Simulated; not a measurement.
System: C (rhombohedral graphite, ABC-stacked layers, a semimetal; R-3m, No. 166, 2 atoms in the cell; start mp-169; another form than the element's usual one). Method: LDA (plane waves, PAW).

Settings: plane-wave cutoff 520 eV, 16×16×10 k mesh (along the axes of the cell as run), Fermi–Dirac smearing 0.01 eV, scalar-relativistic PAW data made under PBE.

Cell (relaxed at this level):

```
CELL_PARAMETERS angstrom
      2.11705    -1.22230    -0.01187
      2.11705     1.22230    -0.01187
     -1.39197     0.00000     3.34560
ATOMIC_POSITIONS crystal
  C  0.83338 0.83338 0.00015
  C  0.16662 0.16662 0.99985
```

Question: What does this level give for the Γ–Γ gap and bulk modulus B0?

Answer: 
Γ–Γ gap: 6.82 eV
bulk modulus B0: 27.8 GPa

Note: the relaxation could not lower the start's symmetry, so the cell can be a saddle point above a distorted one; the bulk modulus is −V dP/dV from two relaxed cells at ±2 % in volume.

Static lattice: no zero-point or thermal effects.

A start named mp-… is a Materials Project structure, which need not be a measured phase.
